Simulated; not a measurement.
Al (fcc), Σ3 (110) twist. One Zn atom replaces one Al atom in a bicrystal of 31 atoms (one solute to 35 Å² of one boundary, a high coverage); atoms relaxed, cell held. Energies count from the site farthest from both boundaries, which lies only 4.2 Å away; negative means that the solute is drawn to the site. The cell is neutral. k-points: Γ-centred 5×7×2 mesh; occupations: Fermi-Dirac, 0.10 eV; spin polarisation not allowed. Scalar-relativistic, no spin-orbit coupling.

Sites tried, by distance from the nearest boundary plane (Å): 0.09, 0.09, 0.14, 1.34.

Problem. Does Zn segregate by PBE, and with what energy at each site?

Solution. 0.09 Å: 0.15 eV; 0.09 Å: 0.15 eV; 0.14 Å: 0.08 eV; 1.34 Å: 0.21 eV. No site tried binds it by more than 0.05 eV.
